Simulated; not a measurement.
# GaAs: band gap against strain

GaAs (zinc blende, F-43m, 22.653 Å³/atom at rest) under an equal strain ε in the (111) plane with the normal axis free, as in a coherent film. PBEsol in a plane-wave DFT program (PAW, default set), 420 eV, 10×10×10 Γ-centred mesh, Fermi-Dirac smearing 0.05 eV; ions are relaxed within the symmetry of each cell. Gaps are the smallest over the k-mesh and a band path, without spin-orbit coupling; in all rows the valence edge lies at about 0.0 Å⁻¹ from Γ and the conduction edge at Γ.

Here s stands for strain and Eg for gap.

```
strain (%)  gap (eV)
----------  --------
0.00            0.42
0.42            0.34
0.83            0.27
1.25            0.21
2.50               ?
```

The 4 complete rows are fitted with a straight line, Eg against s. Means: s 0.62500, Eg 0.310. About the means, the sum of products is -0.14560 and the sum of squares of s is 0.86530; the slope is their ratio. Least squares gives Eg = 0.415 - 0.1683·s. Residuals (row less fit): 0.005, -0.004, -0.005, 0.005; standard error 0.007 (degrees of freedom: 2). Over these rows the gap moves by -17 ± 0.8 eV per unit strain.

Problem. Estimate the missing Eg (s = 2.50); what did the run itself give?

Solution. Eg = 0.415 - 0.1683 × 2.50 = -0.006 eV. The calculation gives 0.11 eV, 0.116 eV above the prediction (37.4 % of the range of Eg in the table). The row lies outside the fitted rows, so this is an extrapolation. From the scatter of the fitted rows alone, a prediction at this place has a standard error of 0.016 eV, so the miss is 7.2 times that.

One order more, fitted to all 7 runs of the series, follows each within 0.01, so the miss is the next term of a smooth law. Spin-orbit coupling is left out, which can shift this property for GaAs. Rows are the converged runs of the series near zero and its far end; series whose fitted rows scatter by over a few per cent of the range, as at a crossing or softening among them, aren't shown in this form. Most that stay on the fit to the last digits aren't either.
